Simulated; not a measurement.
Start from BeS in the zinc blende structure (space group F-43m, No. 216; a = 4.8760 Å).

(Cell as relaxed with PBE.)

Levels (PAW): PBE (420 eV, spin-orbit coupling left out); r2SCAN (500 eV, spin-orbit coupling left out).

Each level relaxes its own structure.

| base | PBE | r2SCAN |
|---|---|---|
| volume per atom | 14.49 Å³ | 14.42 Å³ |
| lattice parameter a | 4.876 Å | 4.869 Å |
| band gap | 3.15 eV | 3.59 eV |

It is then changed as follows: electrons 5.0×10^20 cm⁻³, on a uniform background at fixed cell.

```tsv
quantity	PBE	r2SCAN
gap between the host's bands	3.13 eV	___
shift of the gap caused by the change	-0.01 eV	___
Fermi level relative to the doped band's edge (positive inside the band; to 0.05 eV)	+0.25 eV	___
gap character	indirect, Γ → X	___
```

Task: Predict the r2SCAN column.

Result: 
- gap between the host's bands, r2SCAN: 3.58 eV
- shift of the gap caused by the change, r2SCAN: -0.01 eV
- Fermi level relative to the doped band's edge (positive inside the band; to 0.05 eV), r2SCAN: +0.25 eV
- gap character, r2SCAN: indirect, Γ → X

PBE's gap between the host's bands lies 0.45 eV below r2SCAN's; the two agree on the shift of the gap caused by the change, Fermi level from band edge and gap character. Neither level is exact; r2SCAN is the comparison here, not a measurement.

Carriers are added with a uniform compensating background; total energy and stress of such cells depend on the potential's zero and are not compared; many-body gap narrowing is missing at this level. Stability against distortions was not tested.
